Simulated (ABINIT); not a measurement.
Worked example: self-consistent single point of RbBr (Fm-3m, 2 atoms in the cell) in ABINIT.

Method: PBEsol, norm-conserving pseudopotentials (PseudoDojo nc-sr-04 PBEsol standard) (plane waves; ABINIT).

```xyz
2
Lattice="0.0000 3.4231 3.4231 3.4231 0.0000 3.4231 3.4231 3.4231 0.0000" Properties=species:S:1:pos:R:3 pbc="T T T"
Rb     0.0000     0.0000     0.0000
Br     3.4231     3.4231     3.4231
```

Reference input (self-consistent single point, DFT, PBE, plane waves, norm-conserving pseudopotentials (PseudoDojo nc-sr-05 PBE standard)): pseudos = [Rb.upf, Br.upf]; ecut = 626 eV; occopt = 3; tsmear = 0.00183747 Ha; ngkpt = 7 7 7; nshiftk = 1; shiftk = 0 0 0; potentials = PseudoDojo nc-sr-05 PBE standard; nband = 13; kptopt = 1; nstep = 60; tolvrs = 1e-11. This run's input differs from it in these lines:

```diff
@@ -1,2 +1,2 @@
-# RbBr, PseudoDojo nc-sr-05 PBE standard
+# RbBr, PseudoDojo nc-sr-04 PBEsol standard
 pp_dirpath "./"
```

Its files differ too (potentials: PseudoDojo nc-sr-05 PBE standard → PseudoDojo nc-sr-04 PBEsol standard).

Output, abridged:

```
--- !BeginCycle
solver: {iscf: 7, nstep: 60, nline: 4, wfoptalg: 0, }
tolerances: {tolvrs: 1.00E-11, }
...

     iter   Etot(hartree)      deltaE(h)  residm     vres2
 ETOT  1  -42.870493892624    -4.287E+01 1.836E-02 6.335E+01
 ETOT  2  -42.887741198819    -1.725E-02 6.495E-03 2.535E+00
 ETOT  3  -42.888122398143    -3.812E-04 1.584E-03 3.939E-01
 ETOT  4  -42.888141792148    -1.939E-05 5.702E-04 2.735E-02
 ETOT  5  -42.888142848979    -1.057E-06 1.011E-03 2.948E-04
 ETOT  6  -42.888142860076    -1.110E-08 7.928E-04 4.959E-06
 ETOT  7  -42.888142860301    -2.247E-10 1.245E-03 1.160E-07
 ETOT  8  -42.888142860309    -8.569E-12 7.103E-04 2.439E-09
 ETOT  9  -42.888142860309     7.105E-14 6.323E-04 1.404E-10
 ETOT 10  -42.888142860310    -8.669E-13 3.087E-04 2.171E-12
 At SCF step   10       vres2   =  2.17E-12 < tolvrs=  1.00E-11 =>converged.

 Cartesian components of stress tensor (hartree/bohr^3)
  sigma(1 1)=  7.27925298E-07  sigma(3 2)=  0.00000000E+00
  sigma(2 2)=  7.27925298E-07  sigma(3 1)=  0.00000000E+00
  sigma(3 3)=  7.27925298E-07  sigma(2 1)=  0.00000000E+00

 ----iterations are completed or convergence reached----

 reduced coordinates (array xred) for    2 atoms
       0.000000000000      0.000000000000      0.000000000000
       0.500000000000      0.500000000000      0.500000000000
 cartesian forces (eV/Angstrom) at end:
    1     -0.00000000000000    -0.00000000000000    -0.00000000000000
    2     -0.00000000000000    -0.00000000000000    -0.00000000000000
 frms,max,avg= 0.0000000E+00 0.0000000E+00   0.000E+00  0.000E+00  0.000E+00 e/A
   [... lines left out ...]
 Fermi (or HOMO) energy (hartree) =   0.04967   Average Vxc (hartree)=  -0.27875
 Fermi (or HOMO) energy (eV) =   1.35151   Average Vxc (eV)=  -7.58525
   [... lines left out ...]
total_energy        : -4.28881428603100E+01
total_energy_eV     : -1.16704571841441E+03
band_energy         : -5.28457024036271E+00
...

-Cartesian components of stress tensor (GPa)         [Pressure= -2.1416E-02 GPa]
- sigma(1 1)=  2.14162981E-02  sigma(3 2)=  0.00000000E+00
- sigma(2 2)=  2.14162981E-02  sigma(3 1)=  0.00000000E+00
- sigma(3 3)=  2.14162981E-02  sigma(2 1)=  0.00000000E+00

 Calculation completed.
```

The run converged in 10 iterations. Against the reference run the pressure goes from 1.01 to -0.02 GPa and the gap on the mesh goes from 4.374 to 4.221 eV.

The starting cell comes from a database of computed structures (which also holds hypothetical and non-ambient phases and stackings), without a prior relaxation at this level. Its lattice was rescaled by a random factor within 2.5 % of one.

Cost on one core of a shared machine: roughly 30 s.
